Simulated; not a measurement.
The parent structure is BaMg2FeH8 (space group P-3m1, No. 164; non-magnetic; a cell from a computed database, its experimental status unchecked).

```xyz
12
Lattice="4.5346 0.0000 0.0000 -2.2673 3.9271 0.0000 0.0000 0.0000 6.9112" Properties=species:S:1:pos:R:3 pbc="T T T"
Ba     0.0000     0.0000     3.4556
Mg     2.2673     1.3090     6.1429
Mg     0.0000     2.6180     0.7683
Fe     0.0000     0.0000     0.0000
H      1.0863     0.6272     0.9355
H      1.1810     3.2999     5.9756
H      3.4483     0.6272     0.9355
H     -1.1810     3.2999     5.9756
H      2.2673     2.6727     0.9355
H      0.0000     1.2543     5.9756
H      2.2673     1.3090     4.2311
H      0.0000     2.6180     2.6801
```

Cartesian axes are those of the cell as printed.

The values are results of Kohn–Sham DFT with the r2SCAN functional, run with PAW and 500 eV plane waves, no SOC, earlier PAW set, not measurements.

Strains are applied to the cell and any free atomic positions relax; under biaxial strain the out-of-plane vector relaxes too.

One change was made to it. Results:

```csv
quantity,base,after
band gap,1.92 eV,1.98 eV
gap character,"indirect, L → M","indirect, L → M"
```

### Question
Which of these changes matches the shifts?
(A) biaxial strain −1.13 %, plane normal [001], relaxed out of plane
(B) isotropic strain −2.79 %
(C) isotropic strain −5.93 %
(D) biaxial strain −1.81 %, plane normal [001], relaxed out of plane

### Answer
B, isotropic strain −2.79 %. For comparison, the band gap in the other runs: isotropic strain −5.93 % gives 2.04 eV; biaxial strain −1.13 %, plane normal [001], relaxed out of plane gives 1.91 eV; biaxial strain −1.81 %, plane normal [001], relaxed out of plane gives 1.89 eV.

No phonon test of stability was made. Starting moments died away, wholly or in part, for the base; another magnetic solution may exist. All final runs are without spin polarisation.
